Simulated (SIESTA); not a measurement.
## Energy from pressure between two volumes: Sr (Fm-3m, 1 atom in the cell)

```yaml
crystal:
  lattice:
    - [0.00000, 3.03088, 3.03088]
    - [3.03088, 0.00000, 3.03088]
    - [3.03088, 3.03088, 0.00000]
  atoms:
    - { symbol: Sr, position: [0.00000, 0.00000, 0.00000] }
```

Level of theory: GGA PBE, numerical atomic orbitals DZP, PseudoDojo PBE standard norm-conserving potentials (rewritten from UPF to PSML) run with SIESTA 5.4.2.

Settings: XC.functional = GGA; XC.authors = PBE; potentials = PseudoDojo PBE standard; PAO.BasisSize = DZP; PAO.EnergyShift = 0.01 Ry; MeshCutoff = 840 Ry; kgrid.MonkhorstPack = 9 9 9; OccupationFunction = FD; ElectronicTemperature = 100 meV; MaxSCFIterations = 150. This cutoff ends a ladder whose last two steps agree within 1 meV/atom.

The second cell is the first with its lattice scaled by 0.98, at the same fractional positions.

The starting cell has typed, rounded lattice constants, without a prior relaxation at this level. Its lattice was rescaled by up to half a per cent. This DZP basis has only s and p functions on Sr, without the 4d that its bonding needs. The first cell is close to the volume of real strontium at zero pressure, so the pressures and the modulus here are far too high and describe this small basis, not the metal.

| cell | volume (Å³/atom) | pressure (GPa) | F less the first cell's (meV/atom) |
|---|---|---|---|
| first | 55.6847 | 3.04 | 0.00 |
| second | 52.4100 | 4.86 | ? |

Task: Estimate the energy of the second cell from the pressures, and the bulk modulus between the two volumes.

Result: With P = −dF/dV, the trapezoid gives ΔF ≈ −(P₁ + P₂)/2 · ΔV = −(3.950 GPa) · (-3.2747 Å³) = 80.73 meV/atom (1 eV/Å³ = 160.22 GPa). The modulus at fixed fractional positions is B = −ΔP/Δln V = 30 GPa, a mean over the interval; zero pressure lies outside it, so this is not the modulus at equilibrium. P(V) is curved, so the trapezoid lies high by about |ΔV|³·B·(1 + B′)/(12·V̄²) = 0.94 meV/atom for an assumed B′ = 4, which leaves 79.79 meV/atom. The runs gave 79.98 meV/atom, a miss of 0.19 meV/atom. Cases were kept where this miss is small, so the page shows the method and is no test of it.

Left out of this page: 11 runs of the series outside the window shown, repeating another row's setting, or not comparable.
